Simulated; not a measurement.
Start of a relaxation of hcp Sc (0 0 1) on silicon (0 0 1) (film strained to the substrate, started from cuts of the bulks and a machine-learned relaxation; slabs Si36 and Sc20, which can lie off the formulas), prepared with a machine-learned potential:

```yaml
crystal:
  lattice:
    - [5.47000, 0.00000, -0.01165]
    - [2.73500, 8.20500, -0.04069]
    - [0.62268, 1.92925, 26.41898]
  atoms:
    - { symbol: Si, position: [0.01709, 0.98713, 0.07601] }
    - { symbol: Si, position: [0.32527, 0.30278, 0.07661] }
    - { symbol: Si, position: [0.64722, 0.64959, 0.08653] }
    - { symbol: Si, position: [0.35676, 0.07387, 0.02884] }
    - { symbol: Si, position: [0.44106, 0.51420, 0.03841] }
    - { symbol: Si, position: [0.77067, 0.84751, 0.03656] }
    - { symbol: Si, position: [0.50341, 0.96022, 0.18536] }
    - { symbol: Si, position: [0.83440, 0.28965, 0.18547] }
    - { symbol: Si, position: [0.16235, 0.62217, 0.18562] }
    - { symbol: Si, position: [0.67749, 0.13866, 0.13111] }
    - { symbol: Si, position: [0.99830, 0.46354, 0.13235] }
    - { symbol: Si, position: [0.31779, 0.80796, 0.13568] }
    - { symbol: Si, position: [0.00311, 0.93363, 0.28928] }
    - { symbol: Si, position: [0.33615, 0.26714, 0.28934] }
    - { symbol: Si, position: [0.66877, 0.60044, 0.28935] }
    - { symbol: Si, position: [0.16965, 0.11236, 0.23748] }
    - { symbol: Si, position: [0.50067, 0.44536, 0.23741] }
    - { symbol: Si, position: [0.83318, 0.77900, 0.23758] }
    - { symbol: Si, position: [0.50322, 0.91117, 0.39274] }
    - { symbol: Si, position: [0.83592, 0.24480, 0.39272] }
    - { symbol: Si, position: [0.17245, 0.57825, 0.39287] }
    - { symbol: Si, position: [0.66944, 0.08938, 0.34100] }
    - { symbol: Si, position: [0.00432, 0.42220, 0.34110] }
    - { symbol: Si, position: [0.33687, 0.75595, 0.34098] }
    - { symbol: Si, position: [0.00334, 0.88347, 0.49735] }
    - { symbol: Si, position: [0.32262, 0.23135, 0.49386] }
    - { symbol: Si, position: [0.68581, 0.55781, 0.49952] }
    - { symbol: Si, position: [0.16701, 0.06557, 0.44432] }
    - { symbol: Si, position: [0.50896, 0.40428, 0.44489] }
    - { symbol: Si, position: [0.83800, 0.73281, 0.44463] }
    - { symbol: Si, position: [0.42032, 0.91033, 0.58741] }
    - { symbol: Si, position: [0.77944, 0.22762, 0.59344] }
    - { symbol: Si, position: [0.36457, 0.45099, 0.60102] }
    - { symbol: Si, position: [0.65589, 0.05478, 0.54180] }
    - { symbol: Si, position: [0.02866, 0.38175, 0.55466] }
    - { symbol: Si, position: [0.33312, 0.69949, 0.55286] }
    - { symbol: Sc, position: [0.25815, 0.15527, 0.64379] }
    - { symbol: Sc, position: [0.66014, 0.30892, 0.68572] }
    - { symbol: Sc, position: [0.04391, 0.52641, 0.67510] }
    - { symbol: Sc, position: [0.47681, 0.69307, 0.66175] }
    - { symbol: Sc, position: [0.89568, 0.90850, 0.63081] }
    - { symbol: Sc, position: [0.58764, 0.03936, 0.75366] }
    - { symbol: Sc, position: [0.03738, 0.26730, 0.76715] }
    - { symbol: Sc, position: [0.36635, 0.49901, 0.77705] }
    - { symbol: Sc, position: [0.75504, 0.66373, 0.77155] }
    - { symbol: Sc, position: [0.14756, 0.88553, 0.74505] }
    - { symbol: Sc, position: [0.27905, 0.00654, 0.85631] }
    - { symbol: Sc, position: [0.66646, 0.21610, 0.85422] }
    - { symbol: Sc, position: [0.07070, 0.41567, 0.87222] }
    - { symbol: Sc, position: [0.51166, 0.61798, 0.88909] }
    - { symbol: Sc, position: [0.93855, 0.79861, 0.85840] }
    - { symbol: Sc, position: [0.64118, 0.95595, 0.94400] }
    - { symbol: Sc, position: [0.00674, 0.16792, 0.95843] }
    - { symbol: Sc, position: [0.44284, 0.33603, 0.96565] }
    - { symbol: Sc, position: [0.88781, 0.54900, 0.99405] }
    - { symbol: Sc, position: [0.24416, 0.79573, 0.98893] }
```

These are PBE (plane waves to 420 eV, PAW) values and carry that method's errors. No spin–orbit coupling; the runs are not spin-polarised. Its k-point mesh 5×3×1, Fermi–Dirac width 0.05 eV.

Held fixed: cell quantities a, b, gamma; free forces relaxed under 0.04 eV/Å.

**Question.** What does it relax into, and how much energy is released?

**Answer.** The energy falls by 4.844 eV, and the end has space group P1.

```yaml
crystal:
  lattice:
    - [5.46940, 0.00101, 0.08181]
    - [2.73539, 8.20435, -0.10090]
    - [1.07405, 1.58408, 26.27817]
  atoms:
    - { symbol: Si, position: [0.06302, 0.97366, 0.08294] }
    - { symbol: Si, position: [0.36153, 0.34393, 0.06366] }
    - { symbol: Si, position: [0.69817, 0.62912, 0.07914] }
    - { symbol: Si, position: [0.38643, 0.07983, 0.03371] }
    - { symbol: Si, position: [0.46611, 0.57804, 0.00744] }
    - { symbol: Si, position: [0.77932, 0.86647, 0.04165] }
    - { symbol: Si, position: [0.53956, 0.96181, 0.18102] }
    - { symbol: Si, position: [0.86984, 0.29014, 0.18168] }
    - { symbol: Si, position: [0.19687, 0.62315, 0.18375] }
    - { symbol: Si, position: [0.69294, 0.14698, 0.12748] }
    - { symbol: Si, position: [0.04393, 0.46541, 0.12950] }
    - { symbol: Si, position: [0.37736, 0.79471, 0.13359] }
    - { symbol: Si, position: [0.01809, 0.94410, 0.28614] }
    - { symbol: Si, position: [0.34982, 0.27702, 0.28578] }
    - { symbol: Si, position: [0.67891, 0.61274, 0.28626] }
    - { symbol: Si, position: [0.19397, 0.11730, 0.23358] }
    - { symbol: Si, position: [0.52794, 0.45101, 0.23411] }
    - { symbol: Si, position: [0.85551, 0.78728, 0.23452] }
    - { symbol: Si, position: [0.49590, 0.93053, 0.39007] }
    - { symbol: Si, position: [0.82785, 0.26376, 0.38981] }
    - { symbol: Si, position: [0.16065, 0.59659, 0.39024] }
    - { symbol: Si, position: [0.67272, 0.10371, 0.33782] }
    - { symbol: Si, position: [0.00532, 0.43775, 0.33768] }
    - { symbol: Si, position: [0.33775, 0.77072, 0.33865] }
    - { symbol: Si, position: [0.97580, 0.91624, 0.49326] }
    - { symbol: Si, position: [0.30459, 0.25004, 0.49379] }
    - { symbol: Si, position: [0.63998, 0.58250, 0.49375] }
    - { symbol: Si, position: [0.15165, 0.09035, 0.44178] }
    - { symbol: Si, position: [0.48409, 0.42260, 0.44213] }
    - { symbol: Si, position: [0.81734, 0.75630, 0.44225] }
    - { symbol: Si, position: [0.46205, 0.89974, 0.60063] }
    - { symbol: Si, position: [0.77865, 0.23432, 0.60293] }
    - { symbol: Si, position: [0.11782, 0.56828, 0.60345] }
    - { symbol: Si, position: [0.63280, 0.07715, 0.54478] }
    - { symbol: Si, position: [0.96012, 0.40977, 0.54633] }
    - { symbol: Si, position: [0.29691, 0.74073, 0.54599] }
    - { symbol: Sc, position: [0.26942, 0.22807, 0.62685] }
    - { symbol: Sc, position: [0.69124, 0.21990, 0.70598] }
    - { symbol: Sc, position: [0.12901, 0.53060, 0.70661] }
    - { symbol: Sc, position: [0.61702, 0.56471, 0.63185] }
    - { symbol: Sc, position: [0.95929, 0.89999, 0.62952] }
    - { symbol: Sc, position: [0.46875, 0.90157, 0.70223] }
    - { symbol: Sc, position: [0.15832, 0.20403, 0.76656] }
    - { symbol: Sc, position: [0.13936, 0.48186, 0.83588] }
    - { symbol: Sc, position: [0.60904, 0.56128, 0.77387] }
    - { symbol: Sc, position: [0.98426, 0.86105, 0.76243] }
    - { symbol: Sc, position: [0.46496, 0.90389, 0.82989] }
    - { symbol: Sc, position: [0.65176, 0.19666, 0.83179] }
    - { symbol: Sc, position: [0.05054, 0.18604, 0.90364] }
    - { symbol: Sc, position: [0.58901, 0.58748, 0.90062] }
    - { symbol: Sc, position: [0.02048, 0.81303, 0.87583] }
    - { symbol: Sc, position: [0.63548, 0.96248, 0.94107] }
    - { symbol: Sc, position: [0.88021, 0.29823, 0.04244] }
    - { symbol: Sc, position: [0.43417, 0.31495, 0.95960] }
    - { symbol: Sc, position: [0.95834, 0.60580, 0.98104] }
    - { symbol: Sc, position: [0.17915, 0.88842, 0.98013] }
```
